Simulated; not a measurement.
# Element substitutions in KPH2SO3

Consider KPH2SO3 (space group Cm, No. 8; a = 6.5000 Å, b = 6.2655 Å, c = 5.9343 Å, α = 90.00°, β = 109.55°, γ = 90.00°).

Each row replaces one element on all its sites; cell and atoms are relaxed.

Levels (PAW): PBEsol (420 eV, no spin-orbit coupling); r2SCAN (500 eV, no SOC).

Band gaps by level, all at the geometries relaxed with PBEsol:

```tsv
case	PBEsol	r2SCAN
base	4.58 eV	5.29 eV
P → Sb	2.33 eV	2.86 eV
P → Si	0.19 eV	0.81 eV
```

Replacing P with Si leaves an odd number of electrons per cell: KSiH2SO3 was run spin-polarised and is ferromagnetic here, with a moment of 1 μB per cell, and its gaps are those of this state. Other magnetic orders of it were not ruled out. KPH2SO3 and KSbH2SO3 were run without spin polarisation. Single points use the geometry relaxed with PBEsol. With Sb present, leaving out spin-orbit coupling can change the band edges. No phonon test of stability was made. As relaxed here, KSbH2SO3 and KSiH2SO3 are hypothetical phases, not in the database extracts checked. The zero or small gap of KSiH2SO3 can change with the level of theory.
